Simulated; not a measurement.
On MgO-rs (110, MgO face) the hole barrier is 3.32 eV under V (110) and 3.86 eV under TaN-rs (110).

Plane-wave PAW runs of the program at PBE, 420 eV, without spin–orbit coupling and spin-polarised for magnetic metals alone: periodic stacks cut from bulk faces, the metal strained to the host, one local minimum each, barriers from the potential line-up.

Question: By thermionic emission alone, how do the hole saturation currents of the two contacts compare at 300 K (kT = 25.85 meV)?

Answer: J0 = A* T² exp(−φ/kT) with one A* for the host, so the ratio is exp[(3.86 − 3.32) / 0.02585] = exp(20.9), about 10^9.1 in favour of V. An error of 0.1 eV in either barrier moves this by a factor of about 50, and tunnelling and image lowering are left out. The ratio is formal: with barriers this high both hole currents are far too small to measure, and neither metal is a p-type contact, since its Fermi level lies nearer the conduction band in PBE's gap of 4.46 eV. PBE makes the gap of MgO too small, so the true hole barriers are probably higher still.
